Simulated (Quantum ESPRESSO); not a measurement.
A working Quantum ESPRESSO input for Mg3Sb2 (P-3m1, 5 atoms in the cell) (DFT, LDA (PZ), plane waves, GBRV 1.5 ultrasoft (LDA) pseudopotentials):

```fortran
&control
 calculation = 'scf',
 prefix = 'mg3sb2',
 outdir = './tmp/',
 pseudo_dir = './',
 tprnfor = .true.,
 tstress = .true.,
/
&system
 ibrav = 0,
 nat = 5,
 ntyp = 2,
 ecutwfc = 40,
 ecutrho = 200,
 occupations = 'smearing',
 smearing = 'gauss',
 degauss = 0.00147,
/
&electrons
 conv_thr = 1.0d-10,
 mixing_beta = 0.7,
/
ATOMIC_SPECIES
Mg    24.3050  mg_lda_v1.4.uspp.F.UPF
Sb   121.7600  sb_lda_v1.4.uspp.F.UPF
CELL_PARAMETERS bohr
   8.80757750     0.00000000     0.00000000
  -4.40378875     7.62758586     0.00000000
   0.00000000     0.00000000    13.95482241
ATOMIC_POSITIONS angstrom
Mg    0.00000000    0.00000000    0.00000000
Mg    0.00000000    2.69089641    2.70733252
Mg    2.33038465    1.34544820    4.67724148
Sb    0.00000000    2.69089641    5.69993113
Sb    2.33038465    1.34544820    1.68464287
K_POINTS automatic
7 7 4  0 0 0
```

The run converged in 10 iterations: free energy E − TS -10128.8716 eV; top of the valence band (on the code's own zero) 6.37 eV; gap on the k-point mesh 0.14 eV; pressure -4.22 GPa; largest force (vector length) 0.097 eV/Å. Each of these slips is then made, one at a time:

(1)
```diff
+ nbnd = 29,
```

(2)
```diff
- ecutwfc = 40,
- ecutrho = 200,
```

**Question.** How does each altered input end?

**Answer.** 
(1) Too few bands. The program stopped before any SCF iteration.
```
Error in routine setup (1):
too few bands
```

(2) No plane-wave cutoff. The program stopped before any SCF iteration.
```
Error in routine set_cutoff (1):
ecutwfc not set
```

The starting cell comes from a database of computed structures (which also holds hypothetical and non-ambient phases and stackings), without a prior relaxation at this level. Its lattice was rescaled by a random factor within 2.5 % of one. Spin-orbit coupling is off. In the base run, with a pressure of about -4 GPa the cell is away from its equilibrium volume at this level.

Left out of this page: 4 runs of the series outside the window shown, repeating another row's setting, or not comparable; 1 run of the series stopped by limits of time or memory.
